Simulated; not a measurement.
Consider SnTe in the rock salt structure (space group Fm-3m, No. 225; a = 6.4093 Å). Axes: x, y, z lie along the cube axes.

Modification: biaxial strain +2.50 %, plane normal [001], relaxed out of plane (Cartesian); in-plane vectors clamped, the third vector and the atoms free.

All numbers come from PBE (PAW; 420 eV plane waves; spin-orbit coupling left out).

### Question
Give the band edges at the high-symmetry points of the new zone, measured from its valence-band maximum.

### Answer
```csv
point,valence edge (eV),conduction edge (eV)
Γ,-1.70,3.03
X,-3.03,2.67
P,-0.60,1.02
N,0.00,0.15
M,-3.23,2.61
S,-2.53,3.02
S₀,-2.53,3.02
R,-0.85,0.98
G,-0.85,0.98
```

The gap is 0.15 eV, direct at N.

With Te present, leaving out spin-orbit coupling can change the band edges. Stability against distortions was not tested. The zero or small gap of SnTe can change with the level of theory. Labels are those of the standard path for the cell's own space group.
